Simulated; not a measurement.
**Antifluorite Li₂Se**

Method: HSE06 (PAW).

Numerical settings: plane-wave cutoff 460 eV, 8×8×8 k mesh, Fermi–Dirac smearing 0.01 eV, scalar-relativistic PAW data made under PBE.

Cell (relaxed at this level):

```
CELL_PARAMETERS angstrom
      0.00000     2.98454     2.98454
      2.98454     0.00000     2.98454
      2.98454     2.98454     0.00000
ATOMIC_POSITIONS crystal
  Li 0.25000 0.25000 0.25000
  Li 0.75000 0.75000 0.75000
  Se 0.00000 0.00000 0.00000
```

```yaml
bulk_modulus: 35.7 GPa
band_gap: 3.81 eV (on the SCF k mesh) (indirect)
smallest_direct_gap_on_the_k_points_sampled: 4.42 eV
pressure derivative B′ of the bulk modulus: 3.9
```

Spin–orbit coupling is not included.

The computed numbers hold no vibrational or temperature effects.

Computing time: very roughly 12 core-minutes.
